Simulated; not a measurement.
Consider the following.

End structure of CH3 on the 1x1 (110) surface of bcc Mo, one in a 2x2 cell, started at the site 'bridge Mo-Mo (span 3.2 Å)':

```xyz
20
Lattice="5.4747 0.0000 0.0000 -1.8249 5.1616 0.0000 0.0000 0.0000 26.0000" Properties=species:S:1:pos:R:3 pbc="T T T"
Mo     0.9124     1.2904     9.7315
Mo     0.0000     3.8712     9.7315
Mo     3.6498     1.2904     9.7315
Mo     2.7373     3.8712     9.7315
Mo     0.0000     0.0000    11.8730
Mo    -0.9124     2.5808    11.8730
Mo     2.7373     0.0000    11.8730
Mo     1.8249     2.5808    11.8730
Mo     0.9094     1.2924    14.1218
Mo     0.0000     3.8651    14.1422
Mo     3.6553     1.2924    14.1421
Mo     2.7552     3.8586    14.0963
Mo     0.0352     0.0121    16.3094
Mo    -0.9454     2.6040    16.3148
Mo     2.7849    -0.0336    16.2357
Mo     1.8247     2.5429    16.3094
C      0.2898     1.7306    18.0339
H      1.2763     2.1251    18.4140
H     -0.4802     2.2745    18.6290
H      0.2467     0.6689    18.4142
```

Model: 20-atom slab, 6.5 Å thick at the start under the adsorbate (thin: gaps and levels are the slab's own), 6x6x1 mesh, Fermi-Dirac 0.1 eV, dipole correction, 8 atoms held, the rest relaxed; symmetry of the start imposed; no spin, no spin-orbit, no U, no dispersion correction. At the end it is bonded to 3 Mo. In PBE it is, or lies within 0.03 eV of, the lowest of the starts that converged.

A negative adsorption energy means that the adsorbate is more stable on the surface than in its reference.

Problem. Give the adsorption energy against CH4(g) − ½ H2(g) at the level PBE.

Solution. 0.026 eV

Problem. What change of the work function does PBE give?

Solution. -0.91 eV

Problem. What is the computed change of the step from the bottom to the top vacuum level, against the clean slab (PBE)?

Solution. -0.88 eV

Problem. Predict the work function of the top face from PBE.

Solution. 3.68 eV
